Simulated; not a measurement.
The parent structure is NiO in the rock salt structure (space group Fm-3m, No. 225; a = 4.116 Å; ferromagnetic).

The other end (x = 1) is MnO in the rock salt structure (space group Fm-3m, No. 225; ferromagnetic): 10.18 Å³/atom, gap zero.

Level of theory: PBEsol (PAW, without spin-orbit coupling).

Base values:

- Largest site moment: 1.02 μB
- Volume per atom: 8.71 Å³

Perturbation: a fraction x = 0.25 of the Ni sites is given to Mn, ordered in a cell of 8 atoms (starting symmetry P4/mmm) and fully relaxed.

Starting cell:

```
CELL_PARAMETERS angstrom
      0.00000    -2.08635    -2.08635
      0.00000    -2.08635     2.08635
     -8.34542     0.00000     0.00000
ATOMIC_POSITIONS crystal
  O  0.00000 0.00000 0.00000
  O  0.50000 0.50000 0.75000
  O  0.00000 0.00000 0.50000
  O  0.50000 0.50000 0.25000
  Ni 0.00000 0.00000 0.75000
  Mn 0.50000 0.50000 0.50000
  Ni 0.00000 0.00000 0.25000
  Ni 0.50000 0.50000 0.00000
```

How does this affect the largest site moment?

The largest site moment rises by 2.30 μB (1.02 μB on Ni → 3.32 μB on Mn).

How does this affect the mixing energy?

The mixing energy amounts to -0.04 eV/atom (to 0.01 eV only: unlike meshes or grids).

Estimate the effect on the volume per atom.

The volume per atom rises by 0.36 Å³, from 8.71 Å³ to 9.07 Å³.

Each cell is one ordered arrangement of few atoms, which overstates ordering effects compared with a random alloy. Whether these cells are dynamically stable was not tested. No Hubbard U is applied and the magnetic state is the run's own (MnNi3O4 ferromagnetic; NiO ferromagnetic; MnO ferromagnetic); other magnetic orders, such as Mn antiparallel to Ni, were not tried and can change the mixing energy, moments and volumes as well as the gap. In its common phase, real NiO is an antiferromagnetic insulator at low temperature. In its common phase, real MnO is an antiferromagnetic insulator at low temperature.
